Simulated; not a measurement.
The parent structure is Rh in the fcc (Cu type) structure (space group Fm-3m, No. 225; a = 3.780 Å).

The values are results of PBEsol/PAW, scalar-relativistic without spin-orbit coupling, not measurements.

One change was made to it. Results:

The density falls by 5.90 g/cm³, from 12.66 g/cm³ to 6.75 g/cm³; the band gap remains zero.

Question: Which change produced these results?
(A) Rh → Pd
(B) Rh → Co
(C) Rh → As

Answer: C, Rh → As. For comparison, the density in the other runs: Rh → Pd gives 12.14 g/cm³; Rh → Co gives 9.39 g/cm³; Rh → I gives 6.63 g/cm³.

The magnetic state is the one reached from the starting moments; lower states were not searched for. A substituted structure can be a hypothetical phase: it was relaxed in the symmetry of its start and not tested for stability. Run without spin polarisation: Rh, Pd, As and I.
